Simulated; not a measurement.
## Response to strain in TiAl

Take TiAl (space group P4/mmm, No. 123; relaxed with 0.1 eV smearing) as the base.

```
TiAl
1.0
    2.82407     0.00000     0.00000
    0.00000     2.82407     0.00000
    0.00000     0.00000     4.07475
Ti Al
1 1
Direct
  0.00000   0.00000   0.00000
  0.50000   0.50000   0.50000
```

Cartesian axes are those of the cell as printed.

Strains are applied to the cell and any free atomic positions relax.

Level of theory: PBE, no spin-orbit coupling.

Notes on the quantities. energy relative to the base: free energy F.

```csv
uniaxial strain ε_xx (%),energy relative to the base (meV/atom)
-3,9.7
-2.5,6.6
-2,4.2
-1.5,2.3
-1,1.0
-0.5,?
0,0.0
```

### Question
Fit ΔE = Aε² + Bε³ (ε in %) to the rows shown and predict the withheld row.

### Answer
Least squares on the printed values gives A = 0.974 and B = -0.034 meV/atom (largest residual 0.0 meV/atom); this predicts 0.2 meV/atom, and the run gives 0.3 meV/atom, in agreement.

Whether these cells are dynamically stable was not tested. All final runs are without spin polarisation.
